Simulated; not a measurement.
# A computed series for Mg2Sn: response to strain

The parent structure is Mg₂Sn (space group Fm-3m, No. 225; a = 6.818 Å; relaxed with 0.1 eV smearing). Axes: x, y, z lie along the cube axes.

Strains are applied to the cell and any free atomic positions relax.

The values are results of PBE (plane waves to 420 eV, PAW, scalar-relativistic without spin-orbit coupling), not measurements.

Notes on the quantities. energy relative to the base: free energy F.

| uniaxial strain ε_zz (%) | energy relative to the base (meV/atom) |
|---|---|
| 0 | 0.0 |
| 0.5 | 0.1 |
| 1 | 0.6 |
| 1.5 | ? |
| 2 | 2.2 |
| 2.5 | 3.5 |
| 3 | 5.0 |

**Question.** Fit ΔE = Aε² + Bε³ (ε in %) to the rows shown and predict the withheld row.

**Answer.** Least squares on the printed values gives A = 0.561 and B = -0.0015 meV/atom (largest residual 0.0 meV/atom); this predicts 1.3 meV/atom, and the run gives 1.3 meV/atom, in agreement.

Stability against distortions was not tested.

The program is a first-principles code.
